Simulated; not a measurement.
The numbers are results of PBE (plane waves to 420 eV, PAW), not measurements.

Plane-averaged electrostatic potential energy along the normal, in eV from the Fermi level, for the (110) surface of germanium (in the relaxation like top atoms buckled by 1.0 Å), Sn on one of 2 atoms under the surface, no caps (bottom of the slab: built like the top, H on every dangling bond, free):

(z (Å), V (eV)): (3.89, 4.40); (4.17, 4.40); (4.44, 4.40); (4.72, 4.40); (5.00, 4.40); (5.28, 4.40); (5.56, 4.40); (5.83, 4.40); (6.11, 4.40); (6.39, 4.39); (6.67, 4.38); (6.94, 4.34); (7.22, 4.27); (7.50, 4.08); (7.78, 3.65); (8.06, 2.41); (8.33, 1.02); (8.61, 0.85); (8.89, -1.21); (9.17, -4.13); (9.44, -6.09); (9.72, -6.21); (10.00, -4.51); (10.28, -1.97); (10.56, -0.25); (10.83, -1.47); (11.11, -4.06); (11.39, -6.06); (11.67, -6.43); (11.94, -4.93); (12.22, -2.40); (12.50, -0.22); (12.78, -0.69); (13.06, -3.22); (13.33, -5.53); (13.61, -6.49); (13.89, -5.51); (14.17, -3.19); (14.44, -0.66); (14.72, -0.19); (15.00, -2.36); (15.28, -4.88); (15.56, -6.36); (15.83, -5.98); (16.11, -3.97); (16.39, -1.34); (16.67, 0.01); (16.94, -1.51); (17.22, -4.12); (17.50, -6.03); (17.78, -6.24); (18.06, -4.58); (18.33, -1.89); (18.61, 0.44); (18.89, 0.47); (19.17, -1.77); (19.44, -3.93); (19.72, -4.28); (20.00, -3.68); (20.28, -3.39); (20.56, -3.01); (20.83, -2.34); (21.11, -2.01); (21.39, -2.34); (21.67, -2.76); (21.94, -3.13); (22.22, -2.84); (22.50, -2.04); (22.78, -0.95); (23.06, 0.61); (23.33, 2.36); (23.61, 3.53); (23.89, 4.07); (24.17, 4.33); (24.44, 4.45); (24.72, 4.51); (25.00, 4.54); (25.28, 4.55); (25.56, 4.56); (25.83, 4.56); (26.11, 4.56); (26.39, 4.56); (26.67, 4.56); (26.94, 4.56)

Slab: 16 atoms, 13.5 Å thick at the start with caps and adatoms (thin: gaps and levels are the slab's own); k 7x5x1, smearing 0.025 eV, dipole-corrected; 2 atoms held, the rest relaxed; symmetry of the start imposed; no spin (no spin-polarised run to compare, though such a face may carry moments), no spin-orbit, no U. The slab shows no gap on its mesh. In PBE it is, or lies within 0.01 eV a 1x1 cell of, the lowest of the 2 structures of its composition computed so far; subsurface sites and larger cells were not tried.

The vacuum level lies 4.56 eV above the Fermi level over the top face and 4.40 eV above it under the bottom face.
